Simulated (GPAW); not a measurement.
GPAW run on Mg₃Sc (Pm-3m, 4 atoms in the cell): self-consistent single point.

Computed with PBEsol, GPAW PAW datasets PBEsol (made by gpaw-setup) (plane waves; GPAW).

The change in words: lattice scaled by 0.98. Reference geometry:
```
CELL_PARAMETERS angstrom
      4.62552     0.00000     0.00000
      0.00000     4.62552     0.00000
      0.00000     0.00000     4.62552
ATOMIC_POSITIONS crystal
  Mg 0.50000 0.50000 0.00000
  Mg 0.00000 0.50000 0.50000
  Mg 0.50000 0.00000 0.50000
  Sc 0.00000 0.00000 0.00000
```

Reference input (self-consistent single point, DFT PBEsol, plane waves, GPAW PAW datasets PBEsol (made by gpaw-setup)): mode = pw; ecut = 850 eV; xc = PBEsol; kpts = 10 10 10; mesh shift (steps) = 0 0 0; occupations.name = fermi-dirac; occupations.width = 0.05 eV; nbands = -8; convergence.density = 1e-05 e/electron; convergence.energy = 1e-05 eV/electron; symmetry.symmorphic = false; symmetry.tolerance = 0.0005. This run's input differs from it in these lines:

```diff
@@ -5,8 +5,8 @@
 atoms = Atoms(['Mg', 'Mg', 'Mg', 'Sc'],
-              cell=[[4.625517, 0.000000, 0.000000],
-                    [0.000000, 4.625517, 0.000000],
-                    [0.000000, 0.000000, 4.625517]],
-              positions=[[2.312759, 2.312759, 0.000000],
-                         [0.000000, 2.312759, 2.312759],
-                         [2.312759, 0.000000, 2.312759],
+              cell=[[4.533007, 0.000000, 0.000000],
+                    [0.000000, 4.533007, 0.000000],
+                    [0.000000, 0.000000, 4.533007]],
+              positions=[[2.266503, 2.266503, 0.000000],
+                         [0.000000, 2.266503, 2.266503],
+                         [2.266503, 0.000000, 2.266503],
                          [0.000000, 0.000000, 0.000000]],
```

The program printed (abridged):

```
     iter     time        total  log10-change:
                         energy   eigst   dens
iter:   1 --:--:--   -10.603709
iter:   2 --:--:--   -10.691217   -0.24  -1.55
iter:   3 --:--:--   -10.639575   -0.89  -1.58
iter:   4 --:--:--   -10.655265   -1.44  -1.90
iter:   5 --:--:--   -10.651724   -2.25  -2.22
iter:   6 --:--:--   -10.651770   -2.18  -2.25
iter:   7 --:--:--   -10.646285   -2.67  -2.56
iter:   8 --:--:--   -10.644691   -3.09  -2.61
iter:   9 --:--:--   -10.644661   -3.31  -3.28
iter:  10 --:--:--   -10.644683c  -3.36  -3.32
iter:  11 --:--:--   -10.644664c  -3.39  -3.38
iter:  12 --:--:--   -10.644656c  -3.42  -3.76
   [... lines left out ...]
iter: 100 --:--:--   -10.644674c  -7.18  -7.69c

Did not converge!

Here are some tips:

1) Make sure the geometry and spin-state is physically sound.
2) Use less aggressive density mixing.
3) Solve the eigenvalue problem more accurately at each scf-step.
4) Use a smoother distribution function for the occupation numbers.
5) Try adding more empty states.
6) Use enough k-points.
7) Don't let your structure optimization algorithm take too large steps.
8) Solve the Poisson equation more accurately.
9) Better initial guess for the wave functions.

See details here:

    https://gpaw.readthedocs.io/documentation/convergence.html
Traceback (most recent call last):
   [... frames left out ...]
gpaw.KohnShamConvergenceError: Did not converge!  See text output for help.
```

The run ended unconverged after 100 iterations, the cap set in both inputs (maxiter = 100). Energy and density had met their thresholds; only the eigenstates were still slightly short of theirs and steadily improving, so a higher cap would probably have let the run finish. 

The starting cell comes from a database of computed structures (which also holds hypothetical and non-ambient phases and stackings), without a prior relaxation at this level. Its lattice was rescaled by a random factor within 2.5 % of one. For this run, on top of that: lattice scaled by 0.98.

Cost on one core of a shared machine: roughly 7 min.
